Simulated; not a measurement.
The reference is CaS in the rock salt structure (space group Fm-3m, No. 225; a = 5.712 Å). Axes: x, y, z lie along the cube axes.

All numbers come from PBE/PAW, without spin-orbit coupling.

Before the change:

```
Property                            Result
-------------------  ---------------------
Valley order         X along ⟨100⟩ 2.38 eV
Smallest direct gap                3.18 eV
Pressure                         -0.01 GPa
```

Now apply this change: uniaxial strain ε_zz = −0.50 %, all other strain components held at zero, atoms relaxed at fixed cell.

Question: How does this affect the valley order?

Answer: The valley order (the lowest conduction-band minima on the path, energy above the VBM, named in the base's zone) becomes X along [001] 2.37 eV; X along [100] 2.37 eV (base: X along ⟨100⟩ 2.38 eV).

Question: Predict the new smallest direct gap.

Answer: The smallest direct gap falls by 0.016 eV to 3.17 eV.

Question: Predict the new pressure.

Answer: The pressure (mean of the normal stresses, compression positive) goes up by 0.29 GPa (-0.01 GPa → 0.28 GPa).

No phonon test of stability was made.
